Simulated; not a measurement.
## Energy of hypothetical 2H-MoS2-type SnS2 (space group No. 194) less that of 1T (CdI2-type) SnS2, by level of theory

No measured value is used here.

```csv
level (code),value (meV/atom)
PBE,284
PBEsol,278
PBE-D3(BJ),278
```

Each level is taken at its own relaxed cell. The program's density-functional and Hartree–Fock values are scalar-relativistic unless marked +SOC, with PAW data made under PBE.

The program is a first-principles code.
